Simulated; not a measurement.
A structure of hcp Mg (0 0 1) on 3C silicon carbide (1 1 1) (film strained to the substrate, started from cuts of the bulks and a machine-learned relaxation; slabs C6Si6 and Mg4, which can lie off the formulas) off equilibrium:

```xyz
16
Lattice="3.0971 0.0000 -0.0021 1.5486 2.6822 0.0128 1.1442 -0.5379 25.5915" Properties=species:S:1:pos:R:3 pbc="T T T"
C      2.8147     0.2402     1.8523
C      1.2840     1.0959     4.3796
C      2.8498     1.9680     6.9131
C      2.8468     0.1761     9.4342
C      1.2792     1.0721    11.9525
C      2.8335     1.9766    14.4971
Si     2.8093     2.0431     1.2610
Si     2.8305     0.2063     3.7843
Si     1.3000     1.0775     6.2869
Si     2.8476     1.9665     8.8159
Si     2.8286     0.1788    11.3350
Si     4.3642     1.0731    13.8492
Mg     1.9107     1.4710    16.4008
Mg     1.8236    -0.3335    19.0619
Mg     4.9241     1.4073    21.6976
Mg     1.9445    -0.5836    24.3532
```

Computed with PBE (plane waves to 420 eV, PAW). Spin–orbit coupling is left out; the runs are not spin-polarised. Its k-point mesh 12×12×1, Fermi–Dirac width 0.05 eV.

### Question
What forces act on the atoms (eV/Å, in the order given), and what is the pressure?

### Answer
```json
[
 {"atom": "C1", "Fx": "-0.100", "Fy": "0.154", "Fz": "0.725"},
 {"atom": "C2", "Fx": "0.003", "Fy": "0.012", "Fz": "0.485"},
 {"atom": "C3", "Fx": "-0.031", "Fy": "0.036", "Fz": "0.034"},
 {"atom": "C4", "Fx": "-0.035", "Fy": "0.026", "Fz": "-0.087"},
 {"atom": "C5", "Fx": "0.034", "Fy": "0.013", "Fz": "0.038"},
 {"atom": "C6", "Fx": "0.071", "Fy": "-0.012", "Fz": "-0.192"},
 {"atom": "Si7", "Fx": "0.284", "Fy": "-0.442", "Fz": "-0.003"},
 {"atom": "Si8", "Fx": "-0.002", "Fy": "0.033", "Fz": "-0.808"},
 {"atom": "Si9", "Fx": "-0.030", "Fy": "0.023", "Fz": "0.010"},
 {"atom": "Si10", "Fx": "-0.018", "Fy": "-0.005", "Fz": "0.054"},
 {"atom": "Si11", "Fx": "0.023", "Fy": "0.004", "Fz": "-0.160"},
 {"atom": "Si12", "Fx": "-0.001", "Fy": "-0.028", "Fz": "0.086"},
 {"atom": "Mg13", "Fx": "-0.123", "Fy": "-0.040", "Fz": "0.485"},
 {"atom": "Mg14", "Fx": "0.052", "Fy": "-0.004", "Fz": "-0.145"},
 {"atom": "Mg15", "Fx": "0.078", "Fy": "-0.023", "Fz": "0.056"},
 {"atom": "Mg16", "Fx": "-0.204", "Fy": "0.254", "Fz": "-0.576"}
]
```

Pressure: 1.44 GPa.
